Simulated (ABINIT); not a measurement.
## Several settings converged on InAs (R3m, 2 atoms in the cell)

```xyz
2
Lattice="0.0000 3.0209 3.0209 3.0209 0.0000 3.0209 3.0209 3.0209 0.0000" Properties=species:S:1:pos:R:3 pbc="T T T"
In     0.0289     0.0289     0.0289
As     1.5105     1.5105     1.5105
```

Base method: LDA (PW92), PAW (JTH v2.0 LDA PAW) (plane waves; ABINIT 10.0.3).

Base settings: pseudos = [In.LDA_PW-JTH.xml, As.LDA_PW-JTH.xml]; ecut = 544 eV; pawecutdg = 1088 eV; occopt = 3; tsmear = 0.05 eV; ngkpt = 3 3 3; nshiftk = 1; shiftk = 0 0 0; potentials = JTH v2.0 LDA PAW; nband = 19.

The count of work is k-points × plane waves × bands × iterations; it is no time. 

**The cutoff for other potential files**

Level: DFT, LDA (PW92), plane waves, norm-conserving pseudopotentials (PseudoDojo nc-sr-04 LDA standard).

In this ladder: pseudos = [In.upf, As.upf]; pawecutdg = default; potentials = PseudoDojo nc-sr-04 LDA standard.

The second cell is the first with its lattice scaled by 0.98.

The mesh stays at the base's, so the ladder's end is converged at best in this setting alone.

Only quantities that move along the ladder and can be compared are tabulated.

```tsv
ecut	free energy less the last step's (meV/atom)	energy of the compressed cell less the first (meV/atom)	pressure (GPa)	largest difference of a force vector from the last step's (eV/Å)	count of work / last
490 eV	57934.60	365.91	-1003.15	0.032	0.099
599 eV	18973.11	316.00	-493.69	0.002	0.13
762 eV	2268.49	8.55	-102.89	0.001	0.21
925 eV	104.91	32.29	-7.21	0.000	0.28
1088 eV	2.02	33.91	1.21	0.000	0.35
1306 eV	1.15	33.89	1.30	0.000	0.46
1633 eV	0.73	33.89	1.31	0.000	0.65
2177 eV	0.00	33.87	1.30	0.000	1.0
```

Coarsest ecut that holds the forces within 0.005 eV/Å of the last step, with all finer ones: 599 eV, at 0.13 of the last step's count of work; the step before is off by 0.032 eV/Å.

Coarsest ecut that holds the energy of the compressed cell less the first within 1 meV/atom of the last step, with all finer ones: 1088 eV, at 0.35 of the last step's count of work; the step before is off by 1.6 meV/atom.

Coarsest ecut that holds the pressure within 0.05 GPa of the last step, with all finer ones: 1306 eV; the step before is off by 0.10 GPa.

The energy difference between the two cells stays within 1 meV/atom of the last step's from 1088 eV on, the total only from 1633 eV on: much of the error is common to both cells and cancels.

At the lowest cutoff the pressure lies 1000 GPa under the last step's, the usual sign of Pulay stress in an incomplete plane-wave basis.

**The density cutoff**

The second cell is the first with its lattice scaled by 0.98.

The mesh stays at the base's, so the ladder's end is converged at best in this setting alone.

Only quantities that move along the ladder and can be compared are tabulated.

These are the values that this program gave, and no reference: the one-centre exchange-correlation terms come from a truncated expansion.

| pawecutdg | energy of the compressed cell less the first (meV/atom) | largest difference of a force vector from the last step's (eV/Å) |
|---|---|---|
| 544 eV | 35.15 | 0.016 |
| 680 eV | 35.07 | 0.006 |
| 816 eV | 34.95 | 0.006 |
| 1088 eV | 34.97 | 0.002 |
| 1361 eV | 34.80 | 0.002 |
| 2177 eV | 34.85 | 0.000 |

Coarsest pawecutdg that holds the forces within 0.005 eV/Å of the last step, with all finer ones: 1088 eV; the step before is off by 0.006 eV/Å.

Coarsest pawecutdg that holds the energy of the compressed cell less the first within 0.2 meV/atom of the last step, with all finer ones: 816 eV; the step before is off by 0.23 meV/atom.

On the base run: the starting cell has typed, rounded lattice constants, without a prior relaxation at this level. Its lattice was rescaled by up to half a per cent. One atom was moved a little off its site on purpose. The run gives no clean gap (levels at the Fermi energy touch, overlap or are partly filled at this smearing), which alone does not show that the compound is a metal. Without a gap this mesh is coarse (it stands for a supercell whose shortest vector is 13 Å).
